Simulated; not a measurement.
Consider In-vacancy pair (In on one host Al site, one Al site vacant) in zinc-blende AlP, charge state -3. The step: the In atom itself jumps into the vacancy (In-vacancy distance between ideal sites 3.90 Å throughout); the atom moves 3.59 Å along (0.00, 0.46, 0.46) of the unit cell; the moving atom starts with neighbours P at 2.49, 3 P at 2.57 Å and ends with P at 2.49, 3 P at 2.57 Å. DFT values are from the program (plane-wave PAW, 420 eV unless said) in a cell of 64 host sites, spin-restricted, static, with no finite-size correction. The charge state is imposed; whether it is stable for some Fermi level was not computed. Forms of the defect that were not tried may lie lower. For the PBE band: the saddle point's order was not checked, and it lies on a symmetry element of the cell, where a band can be held.

```tsv
Level	Forward barrier (eV)	Cost of the band or of the saddle's single point
CHGNet universal potential (has no charge state), its own band	0.58	-
PBE, a 2×2×2 k-point mesh shifted by half a step, band relaxed	1.38	about 25 core-minutes (a rough figure)
PBE, a 3×3×3 k-point mesh shifted by half a step, same geometries	1.38	about 4 core-minutes (a rough figure)
r2SCAN at 500 eV, a 2×2×2 k-point mesh shifted by half a step, same geometries	1.44	about 2.3 core-minutes (a rough figure)
```

The program is a quantum-chemistry and plane-wave code.
